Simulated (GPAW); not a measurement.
Band structure of BaP3 (P1, 8 atoms in the cell).

```
CELL_PARAMETERS angstrom
      5.90003    -3.86693     0.00000
      5.90003     3.86693     0.00000
     -1.83110     0.00000     4.42366
ATOMIC_POSITIONS crystal
  Ba 0.82759 0.82320 0.68539
  Ba 0.16874 0.18002 0.30647
  P  0.58625 0.58391 0.95896
  P  0.40072 0.40947 0.03202
  P  0.19218 0.65355 0.31000
  P  0.82262 0.35663 0.72807
  P  0.34909 0.81535 0.69717
  P  0.65281 0.17787 0.28191
```

Method: PBEsol, GPAW PAW datasets PBEsol (made by gpaw-setup) (plane waves; GPAW).

Settings: mode = pw; ecut = 550 eV; xc = PBEsol; kpts = 3 3 4; mesh shift (steps) = 0 0 0; occupations.name = fermi-dirac; occupations.width = 0 eV; nbands = -6; convergence.density = 1e-05 e/electron; convergence.energy = 1e-05 eV/electron; convergence.bands = -4; symmetry.symmorphic = false; symmetry.tolerance = 0.0005; maxiter = 120.

The starting cell comes from a database of computed structures (which also holds hypothetical and non-ambient phases and stackings), without a prior relaxation at this level. Its atoms were displaced at random from the sites of space group no. 12.

Q: Predict the gap along the standard path and the places of the band edges.

A: The gap along the path is 0.63 eV, from a point between H and F1|H1 to Γ; the smallest direct gap on it is 0.75 eV.

Levels in eV from the top of the valence band on the SCF mesh, bands 22 to 29:
| point | 22 | 23 | 24 | 25 | 26 | 27 | 28 | 29 |
|---|---|---|---|---|---|---|---|---|
| Γ | -0.90 | -0.50 | -0.44 | -0.12 | 0.63 | 1.24 | 1.56 | 2.19 |
| Y | -0.99 | -0.79 | -0.59 | -0.13 | 1.03 | 1.86 | 2.22 | 2.68 |
| F | -1.36 | -0.96 | -0.68 | -0.19 | 1.46 | 1.65 | 2.78 | 3.41 |
| L | -1.36 | -0.96 | -0.68 | -0.19 | 1.46 | 1.66 | 2.79 | 3.44 |
| Z | -1.63 | -0.86 | -0.55 | 0.00 | 1.37 | 1.86 | 2.16 | 2.40 |
| H | -1.22 | -0.95 | -0.43 | -0.29 | 0.88 | 1.18 | 2.10 | 2.22 |
| Y1 | -0.99 | -0.79 | -0.59 | -0.13 | 1.03 | 1.86 | 2.22 | 2.68 |
| X | -1.43 | -1.31 | -0.70 | -0.44 | 1.03 | 1.22 | 2.06 | 2.21 |
